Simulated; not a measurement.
Consider a (11-20) superlattice of 7 layers of AlN and 7 of GaN (both in the wurtzite type), in-plane lattice that of SiC; the cell holds Al14N28Ga14. Offsets are the edge of GaN less that of AlN.

Methods: PBE (plane waves to 420 eV, PAW); HSE06 (plane waves to 420 eV, PAW). Geometries and values that name no level are of the first. No spin–orbit coupling; PBE gaps are too small against experiment. Its k-point mesh 5×5×1, Fermi–Dirac width 0.01 eV. HSE06 ran on meshes of its own (4×4×6); its edges and gaps are taken over the mesh and over extra points off it, mostly where PBE has its edges.

Q: Predict its period, gap and band alignment.

A: The period is 22.52 Å and the in-plane lattice vector comes out as 5.355 Å. The strain of bulk AlN held on this lattice, in plane and along the normal is -1.22 and +1.12 %, then +0.15 % and the strain of bulk GaN held on this lattice, in plane and along the normal comes out as -3.92 and -3.23 %, then +2.63 %. The PBE gap of the superlattice over the mesh and listed points off it comes out as 2.43 eV and the valence offset, GaN less AlN (PBE) is +0.87 eV. The conduction offset, GaN less AlN (PBE) is -1.34 eV and the alignment (PBE) is type I (straddling). The valence offset, GaN less AlN (HSE06 edges on the PBE line-up) comes out as +0.95 eV, the conduction offset, GaN less AlN (HSE06 edges on the PBE line-up) comes out as -1.34 eV and the alignment (HSE06 edges on the PBE line-up) is type I (straddling).
